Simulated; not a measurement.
The starting structures come from a database of crystals and need not be the phases stable at ambient conditions.

 Where the default PAW files enter, the runs use the earlier of the program's two default sets.

Input:

```yaml
crystal:
  lattice:
    - [5.64750, 0.00000, 0.00000]
    - [2.82375, 6.32722, 0.00000]
    - [0.00000, 2.52040, 5.05389]
  atoms:
    - { symbol: Zn, position: [0.75000, 0.50000, 0.25000] }
    - { symbol: Zn, position: [0.00000, 0.00000, 0.00000] }
    - { symbol: Sn, position: [0.25000, 0.50000, 0.75000] }
    - { symbol: Sn, position: [0.50000, 0.00000, 0.50000] }
    - { symbol: P, position: [0.87500, 0.75000, 0.35362] }
    - { symbol: P, position: [0.10362, 0.25000, 0.12500] }
    - { symbol: P, position: [0.37500, 0.75000, 0.89638] }
    - { symbol: P, position: [0.64638, 0.25000, 0.62500] }
```

Space group of this cell: I-42d, chalcopyrite. The cell is taken as given.

The numbers are results of r2SCAN (plane waves, PAW), not measurements.

The current runs along the normal of the first two printed vectors; no spin-orbit coupling. Scaled by the factor s: both lengths across the current (ions clamped). Meshes 6×6×6 and 6×6 across the current in all rows.

| s | mean pressure (GPa) | slowest mid-gap decay constant κ (1/Å) |
|---|---|---|
| 0.98 | 3.5 | ? |
| 1.00 | 0.1 | 0.083 |
| 1.02 | -2.6 | 0.068 |

**Question.** Take the slope of the slowest mid-gap decay constant κ against ln s from the two given rows, extrapolate to s = 0.98, and say what the run there gives.

**Answer.** Slope = (0.068 − 0.083) / ln 1.02 = -0.757 1/Å. The line gives 0.083 + (-0.757) × ln 0.98 = 0.098 1/Å. The run gives 0.096 1/Å, 0.002 1/Å under the line, 15 % of the predicted step.
